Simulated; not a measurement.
Consider a 16-atom cell of (Al,Ga,In)P started in the zinc blende structure, site fractions Al 0.250, Ga 0.375, In 0.375, short-range order -0.14 in the first shell of the mixed sites (0 is random, a negative value favours unlike neighbours), space group Cm at the end. Its start:

```yaml
crystal:
  lattice:
    - [0.00240, 5.63429, 5.64357]
    - [5.64324, 0.00273, 5.64324]
    - [5.64357, 5.63429, 0.00240]
  atoms:
    - { symbol: Ga, position: [0.00253, 0.99727, 0.99810] }
    - { symbol: In, position: [0.00162, 0.99656, 0.50162] }
    - { symbol: Al, position: [0.00347, 0.50461, 0.99571] }
    - { symbol: Ga, position: [0.99986, 0.49995, 0.49986] }
    - { symbol: In, position: [0.50002, 0.99813, 0.00002] }
    - { symbol: Ga, position: [0.49810, 0.99727, 0.50253] }
    - { symbol: In, position: [0.49868, 0.50288, 0.99868] }
    - { symbol: Al, position: [0.49571, 0.50461, 0.50347] }
    - { symbol: P, position: [0.11097, 0.13870, 0.11210] }
    - { symbol: P, position: [0.12962, 0.13133, 0.62962] }
    - { symbol: P, position: [0.10788, 0.63034, 0.13190] }
    - { symbol: P, position: [0.13085, 0.60617, 0.63085] }
    - { symbol: P, position: [0.63748, 0.11300, 0.13748] }
    - { symbol: P, position: [0.61210, 0.13870, 0.61097] }
    - { symbol: P, position: [0.63919, 0.61016, 0.13919] }
    - { symbol: P, position: [0.63190, 0.63034, 0.60788] }
```

The mixing enthalpy is taken against the end members in the zinc blende type, relaxed in the same cell and mesh.

These are PBE (plane waves to 420 eV, PAW) values and carry that method's errors. Spin–orbit coupling is left out; PBE gaps are too small against experiment. Its k-point mesh 4×4×4, Fermi–Dirac width 0.01 eV.

```tsv
end member	weight	volume per atom (Å³)	PBE gap (eV)
AlP	0.250	20.91	1.63
GaP	0.375	20.88	1.57
InP	0.375	26.46	0.44
```

Task: Predict the alloy's volume, bond lengths, mixing enthalpy and gap.

Result: The volume per atom is 22.85 Å³ and the Ga–P bonds is 2.416 Å on average, from 2.390 to 2.432 (12). The In–P bonds is 2.541 Å on average, from 2.532 to 2.557 (12) and the Al–P bonds comes out as 2.402 Å on average, from 2.382 to 2.421 (8). The mixing enthalpy per site of the mixed sublattice is 49 meV and the departure of the mean lattice parameter from Vegard's line comes out as under 0.15 %, inside the noise of the relaxations. The PBE gap over the mesh and listed points off it is 1.02 eV.
